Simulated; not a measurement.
Consider this model of beta Ga2O3, O vacancy. The frame is taken from a snapshot of dynamics held at 1500 K (mean kinetic temperature of the stretch 1450 K), run with the CHGNet potential and a short-range wall. The name is that of the starting crystal, which the dynamics can distort; the cell is held at a set size, which can lie a per cent or two off the relaxed lattice, and any defect was built in by hand and is neutral. The stretch lasted under a few ps.

```xyz
119
Lattice="12.6351 0.0000 0.0000 0.0000 9.3841 0.0000 -2.8230 0.0000 11.5856" Properties=species:S:1:pos:R:3 pbc="T T T"
Ga    -0.3290     0.2417     4.6661
Ga     5.3074     1.7098     1.7245
Ga     1.5937     1.4201     1.9170
Ga     3.0608     9.2061     4.1119
O      2.0443     9.3219     0.5962
O      3.3560     1.3480     5.0246
O      1.1969     9.3287     3.1591
O      3.4367     1.5789     2.5374
O      5.7685     0.1161     0.9081
O     11.1968     1.6787     4.6377
Ga     6.3942     1.6159     4.7937
Ga    11.2006     0.0695     1.0767
Ga     7.5541     9.0020     1.5191
Ga     9.3979     1.6155     3.9855
O      8.1793     1.3651     0.5140
O      9.2081     0.0077     5.2653
O      7.5287     1.6317     3.2978
O      9.8759     0.1328     2.4414
O     -0.3030     1.4707     1.6142
O      5.6206     0.0127     4.2204
Ga    -1.0645     0.0100    10.3743
Ga     3.4837     1.5790     6.9652
Ga    -0.0058     1.5738     7.7692
Ga     2.2217     8.8065     9.4547
O      0.2201     0.1990     6.4573
O      0.2943     0.2912     9.2413
O      2.3861     1.4704     8.5143
O      4.4646     0.2836     7.4917
O     -2.1741     1.5125    10.2992
Ga     4.7679     1.3587    10.3851
Ga     9.8573     0.0853     7.0306
Ga     6.4975     9.3596     7.7384
Ga     8.5049     1.6625     9.7405
O      6.5682     1.7552     6.5809
O      8.0792     0.0906    10.8544
O      6.0978     1.6088     9.0558
O      8.5128     0.4635     8.1892
O     -1.7726     1.6329     7.7156
O      3.7739     9.1479    10.2157
Ga    -0.1907     3.0563     4.5524
Ga     4.8905     4.5221     1.3457
Ga     1.3790     4.7619     1.6904
Ga     3.3604     2.9330     3.8234
O      1.9531     3.0697     0.7567
O      3.1077     4.6672     4.9937
O      1.2299     2.8950     3.1325
O      3.3533     4.6876     2.5446
O      6.3324     3.2542     1.6001
O     11.4652     4.6175     4.1774
Ga     6.0415     4.7353     4.4501
Ga    11.3414     2.9795     1.5697
Ga     8.0933     3.4084     1.5878
Ga     9.4305     4.8643     4.2087
O      8.7387     4.8906     0.5230
O      9.0028     3.3435     5.1286
O      7.6231     4.8317     3.2264
O      9.6892     3.3453     2.5303
O     12.0465     4.7479     1.4903
O      5.2668     3.0026     4.0860
Ga    -1.1947     3.0298    10.6236
Ga     3.7260     4.6930     6.7102
Ga     0.1042     4.6773     7.4744
Ga     2.1614     3.1260     9.6228
O      0.4820     3.2360     6.2314
O      1.5950     4.3417    11.0300
O      0.1975     3.1177     9.0926
O      2.3987     4.8643     8.4154
O      4.4231     3.2732     7.7232
O     -2.1883     4.7645    10.1818
Ga     5.2436     4.7078    10.2940
Ga     9.6548     3.4229     7.1449
Ga     6.3613     3.0544     7.9173
Ga     8.4806     4.4223    10.1202
O      6.4759     4.7415     6.2784
O      8.1743     3.0270    10.9418
O      6.3174     4.9030     8.9742
O      8.2322     3.2984     8.2015
O     10.7884     5.0749     7.2116
O      4.0712     3.2249    10.4809
Ga    -0.2065     6.1306     4.2608
Ga     4.6633     7.6171     1.2939
Ga     1.3627     8.0666     1.7479
Ga     3.2762     6.1312     3.8537
O      1.8619     6.2688     0.5285
O      3.1491     7.6174     5.2521
O      1.2378     6.2253     3.1390
O      3.3021     7.7853     2.5692
O      5.9303     6.0770     1.3083
O     11.5886     7.9135     4.1248
Ga     6.4280     7.8101     4.5960
Ga    11.1571     6.2841     1.1822
Ga     8.0005     6.1754     1.9779
Ga     9.7309     8.0182     3.8053
O      8.3214     7.5903     0.3744
O      9.2433     6.5541     5.1447
O      7.7610     7.8403     2.9720
O      9.9601     6.3164     2.6785
O     12.0503     7.9094     1.4016
O      5.2741     6.4194     4.2234
Ga    -1.4273     6.2647    10.4700
Ga     3.6775     8.0288     6.9420
Ga     0.2852     7.7479     7.2565
Ga     1.8643     5.9160    10.0179
O      0.4555     5.9713     6.1604
O      1.4623     7.5212    10.8373
O     -0.1231     6.1855     9.0267
O      2.0477     8.0229     7.7130
O      4.5642     6.4427     7.4305
O     -2.2973     7.8583     9.7977
Ga     4.8251     7.6063    10.3190
Ga     9.6501     6.7244     7.0540
Ga     6.4322     6.4045     7.5261
Ga     8.3952     7.8832     9.7748
O      7.0664     7.9564     6.3625
O      8.1279     6.2749    10.9291
O      6.4159     7.8282     9.1030
O      8.4855     6.8907     8.2836
O     -1.6588     8.0682     7.1245
O      4.0072     5.9579    10.1500
```

All values below come from PBE, scalar-relativistic without spin-orbit coupling (plane waves to 420 eV, PAW). Sampling: the zone centre alone; Fermi-Dirac width 0.01 eV; collinear spin, started from moments on atoms next to the defect (it ended at a net 0.0 μB; no other start was tried, so the spin state can be metastable).

Question: What static pressure (without the ions' kinetic part) does the frame have on this sampling and cutoff?

Answer: 0.43 GPa

Question: What forces act on the atoms?

Answer: 
```
atom      Fx     Fy     Fz
-----  -----  -----  -----
Ga1     0.34  -2.74  -0.33
Ga2    -0.06  -1.04   1.15
Ga3     0.25   1.53  -1.13
Ga4     0.76  -1.69  -0.89
O5      0.20   0.76   0.45
O6     -1.00   1.62   2.38
O7      0.59   0.63   2.29
O8      1.84  -0.79  -1.33
O9     -1.12  -1.26   1.75
O10     0.82   0.34  -0.77
Ga11    0.24  -0.45  -0.73
Ga12   -1.50   0.37   0.38
Ga13    1.95   2.42  -1.14
Ga14   -1.72   0.09  -0.40
O15     0.02  -0.45   1.36
O16     0.32   0.71  -1.24
O17     1.39  -0.15   0.35
O18    -0.27  -0.03   0.63
O19    -1.12   0.06  -0.40
O20    -1.24  -0.31  -0.20
Ga21   -2.12  -1.42  -0.67
Ga22   -0.85   3.64  -0.14
Ga23    2.24   0.80   0.24
Ga24   -3.86   1.39  -0.76
O25     1.11  -0.39  -1.20
O26     1.12  -1.00  -0.02
O27    -0.62   0.87   0.19
O28     2.20  -4.86   0.09
O29    -0.78   0.49  -0.07
Ga30    0.63   2.25  -0.21
Ga31    0.41   2.24  -0.63
Ga32    0.61   1.49  -0.34
Ga33    0.29  -2.43  -0.52
O34     0.27  -1.30  -0.53
O35    -0.11   0.08  -0.52
O36     0.79  -1.34   1.52
O37    -1.69  -0.61   1.16
O38    -3.29   1.33  -1.64
O39     1.58  -0.10  -0.29
Ga40    0.75   1.48  -0.20
Ga41    0.21   0.56  -1.32
Ga42    0.67  -0.10   0.29
Ga43   -0.92   1.47   0.94
O44     0.07   0.61   1.10
O45     0.18  -1.37   0.96
O46    -0.35   1.04   2.26
O47     1.06  -0.58  -1.31
O48    -4.14  -0.20  -0.48
O49    -0.48  -0.78   0.05
Ga50    1.44  -0.53   0.75
Ga51   -1.36   2.05  -0.68
Ga52    1.65  -1.46  -0.42
Ga53    0.78   0.69  -0.47
O54    -0.90  -0.81   0.43
O55     0.74  -1.33   2.26
O56     0.06   0.01   0.78
O57     1.76  -1.79  -0.16
O58     1.67  -2.08  -0.05
O59    -0.11   1.29   0.09
Ga60    0.12   1.46  -3.03
Ga61    0.24   1.31   3.06
Ga62   -0.17   0.71   0.84
Ga63    1.15   1.17  -1.49
O64     0.20  -1.08   1.72
O65    -0.29  -0.03   1.43
O66    -0.50  -0.19  -0.02
O67    -1.63  -1.13  -0.50
O68    -1.07  -0.79  -2.24
O69    -2.51  -5.27  -0.57
Ga70   -1.77  -1.42   2.85
Ga71    2.19   0.32  -2.50
Ga72   -0.99   1.97  -1.68
Ga73    0.89   7.04  -2.75
O74    -0.28   0.60   0.19
O75    -1.15  -3.84   3.72
O76     2.99  -0.80  -1.89
O77     0.81   0.14   2.54
O78    -1.93  -2.03   0.02
O79    -0.64  -1.95  -0.72
Ga80    0.14   1.52   2.20
Ga81    1.10   0.38  -1.80
Ga82   -0.41  -3.59  -0.06
Ga83   -0.35   1.64   0.30
O84     0.59   0.46   3.87
O85    -0.83   1.33  -1.93
O86     0.78  -0.13  -0.44
O87     0.48   0.09  -0.03
O88    -1.17   1.49   0.60
O89     1.35   0.21   0.97
Ga90    0.65   1.03  -0.13
Ga91   -1.48   0.70  -0.15
Ga92    0.28   0.79  -2.24
Ga93   -0.54  -0.22   0.53
O94    -0.13   0.99   2.78
O95     0.01  -0.50   0.54
O96    -0.83  -0.28   1.45
O97    -0.81   0.20  -0.89
O98     1.80  -1.06   0.03
O99    -0.21  -0.97  -0.64
Ga100   0.78   3.46  -4.05
Ga101   1.37  -1.19  -0.32
Ga102  -1.75  -1.47  -0.52
Ga103   0.30  -1.02  -1.64
O104    0.09   2.90  -0.43
O105    0.77   1.01   0.70
O106    1.90   0.05  -0.52
O107   -0.10   0.15   2.40
O108   -0.99   0.10  -0.96
O109    1.47   0.92   1.64
Ga110   1.16  -0.93  -1.20
Ga111   3.12  -1.90  -2.98
Ga112   1.16  -0.88   0.20
Ga113  -0.21   0.34   1.71
O114   -1.53  -0.32   0.55
O115    0.22  -0.83  -0.59
O116   -1.50   1.06  -0.24
O117   -1.99  -2.05  -0.45
O118    0.33  -1.51   0.11
O119   -2.08   2.88  -0.04
```
(forces in eV/Å)
